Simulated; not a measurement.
Amorphous silicon nitride (Si₄₅N₆₀), 105 atoms at 3.01 g/cm³, one PBE-relaxed geometry, zone centre. Methods: PBE, scalar-relativistic without spin-orbit coupling; r2SCAN, scalar-relativistic without spin-orbit coupling. Plane waves to 420 eV (r2SCAN 500 eV). At PBE the levels at both edges of the gap are localised (band-tail or defect states), and the nearest spread-out levels lie 3.2 eV apart at the zone centre. The higher rungs were started with moments on some atoms, which died out.

It comes from a melt-quench run on a machine-learned potential (CHGNet), relaxed afterwards by DFT. N atoms were pushed apart under 1.9 Å during the dynamics, to hinder bonds among them. The hot cell started wider than the set density and was brought back towards it in steps. It is the lowest in DFT energy of 2 quenches. It is a model cell: composition and starting density were chosen by hand, and all elements were melted together. No dispersion term was used. Its density started from a set value of 3.05 and ended at 3.01 g/cm³. The simulated quench (nominally 300 K/ps over its main leg) is rapid and tends to freeze in more defects than a deposited or slowly cooled glass has. Values belong to this one cell and scatter from quench to quench. Volume and shape were free in the relaxation.

The relaxation ran on the zone centre alone. At PBE the gap between localised states is 2.07 eV on a 2×2×2 Γ-centred mesh, and the spacing at the zone centre alone 2.10 eV.

What zone-centre spacing does r2SCAN give, roughly?

2.51 eV (+0.40 eV against PBE).

The highest filled and the lowest empty state spread over these numbers of atoms (participation numbers): PBE: 5.7 and 13.2; r2SCAN: 5.1 and 13.2.
